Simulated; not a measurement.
A stack in vacuum: Sc-slab (1×1) on GaN-ML (1×1), started at antiparallel, shifted by (1/3,2/3) (the planes next to the gap being Ga/N below and Sc above; facing atoms over hollows or bridges; GaN-ML a predicted or substrate-bound sheet, here free; layers strained to one cell); relaxed from a spacing of 2.1 Å with the registry held by symmetry, so it need not be a minimum against sliding, and another registry can end elsewhere.

Calculation: PBE+D3(BJ) (plane waves to 420 eV, PAW). Scalar-relativistic, without spin–orbit coupling. Its k-point mesh 15×15×1, Fermi–Dirac width 0.05 eV. A dipole correction is on.

Task: Predict its spacing, binding and band alignment.

Result: The gap between facing atomic planes comes out as 2.29 Å. The step of the vacuum level across the stack (top less bottom) comes out as -0.15 eV. The in-plane strain of Sc-slab against the same thin slab relaxed alone is -1.0 % and the interaction energy of the frozen layers comes out as -93.7 meV/Å². The end of the far start of the same cell is spacing 2.29 Å, energy 0.0 meV/Å² against this one and the interaction energy without the D3 term at this geometry is -56.3 meV/Å². The work functions of the lower and upper faces is 3.78 and 3.63 eV and the estimate of the barrier from a rigid shift of the sheet's edges comes out as withheld, since binding this strong or this close can mix the sheet's bands with the metal's. The work function of the free Sc-slab face comes out as 3.64 eV. The electron barrier by the Schottky–Mott rule, from the layers frozen as in the stack is 1.01 eV.
